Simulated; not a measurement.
Mn on the Si site (Mn_Si) in 4H silicon carbide: one set of geometries, relaxed with PBE, evaluated (PAW, plane waves to 420 eV, 500 eV under r2SCAN) with PBE, r2SCAN.

Details: 96-site cell; 2×2×2 shifted k-points; start: the Si(h) site; charged states image-corrected; no Hubbard U; not converged in cell size; flagged in the runs: a host whose relaxation on this sampling wasn't shown to rest and, under r2SCAN, a doubtful potential alignment.

```csv
quantity,PBE,r2SCAN
host gap (eV),2.23,2.59
ε(+1/0) above the VBM (eV),1.02,0.97
ε(0/−1) above the VBM (eV),1.44,1.41
largest moment on one atom at charge +1 (μB),1.73,1.97
"neutral formation energy against fcc-type Mn, layered antiferromagnet, silicon (eV)",3.07,3.00
largest moment on one atom at charge 0 (μB),2.29,2.55
largest moment on one atom at charge −1 (μB),2.80,3.04
```

PBE narrows the gap by 0.36 eV against r2SCAN, the highest level run, and puts the two levels listed slightly higher above the valence-band maximum, while the (−1/−2) level hardly moves. Shifts this small can't be told from the doubt in the r2SCAN alignment.

The program is a code for electronic structure.
